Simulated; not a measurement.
```yaml
crystal:
  lattice:
    - [3.00776, 0.00000, 0.00000]
    - [0.00000, 4.25361, 0.00000]
    - [0.00000, 0.00000, 9.67095]
  atoms:
    - { symbol: Mg, position: [0.00000, 0.00000, 0.00364] }
    - { symbol: O, position: [0.00000, 0.50000, 0.00705] }
    - { symbol: Mg, position: [0.50000, 0.50000, 0.16088] }
    - { symbol: O, position: [0.50000, 0.00000, 0.16088] }
    - { symbol: Mg, position: [0.00000, 0.00000, 0.31811] }
    - { symbol: O, position: [0.00000, 0.50000, 0.31470] }
    - { symbol: Nb, position: [0.50000, 0.50000, 0.49718] }
    - { symbol: N, position: [0.50000, 0.00000, 0.47902] }
    - { symbol: Nb, position: [0.00000, 0.00000, 0.66088] }
    - { symbol: N, position: [0.00000, 0.50000, 0.66088] }
    - { symbol: Nb, position: [0.50000, 0.50000, 0.82457] }
    - { symbol: N, position: [0.50000, 0.00000, 0.84273] }
```

All values below come from PBE (plane waves to 420 eV, PAW). Scalar-relativistic, without spin–orbit coupling; the runs are not spin-polarised. Its k-point mesh 12×9×4, Fermi–Dirac width 0.05 eV.

Problem. This cell holds two materials in layers. Name them. One sets the in-plane lattice: how far is the bulk of the other strained, in plane and along the normal, when held on it?

Solution. A (110) superlattice of 3 layers of MgO and 3 of NbN (both in the rock salt type), in-plane lattice that of MgO; the cell holds Mg3O3Nb3N3 (NbN held in this type, which need not be the stable form).
The strain of bulk NbN held on this lattice, in plane and along the normal is -3.80 %, then +4.32 %.
